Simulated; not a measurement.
Reference: LiNbO3 (R-3c), PBEsol, rigid bands (plane waves, PAW, scalar-relativistic); axes and stresses refer to this cell.

```
LiNbO3
1.0
    2.59121     1.49603     4.54910
   -2.59121     1.49603     4.54910
    0.00000    -2.99207     4.54910
Li Nb O
2 2 6
Direct
  0.25000   0.25000   0.25000
  0.75000   0.75000   0.75000
  0.50000   0.50000   0.50000
  0.00000   0.00000   0.00000
  0.12961   0.37039   0.75000
  0.87039   0.62961   0.25000
  0.75000   0.12961   0.37039
  0.25000   0.87039   0.62961
  0.37039   0.75000   0.12961
  0.62961   0.25000   0.87039
```

* **hole conductivity mass**: 2.7 mₑ
* **electron mass along z**: 0.47 mₑ
* **band gap**: 2.55 eV

### Question
Change: hydrostatic pressure -2 GPa. What happens to hole conductivity mass, electron mass along z, band gap?

### Answer
hole conductivity mass increases to 2.9 mₑ; electron mass along z moves little, to 0.47 mₑ; band gap moves little, to 2.51 eV.

Masses are for dilute carriers at 300 K, harmonic means over directions unless an axis is named. Spin-orbit coupling is left out unless a row names it. Stresses and pressures are the targets of the relaxation.  The structure type is held under load, also where the real crystal would transform.

LiNbO3 (R-3c) is not the form stable at room temperature and pressure; it is a metastable, high-pressure, high- or low-temperature or hypothetical form.
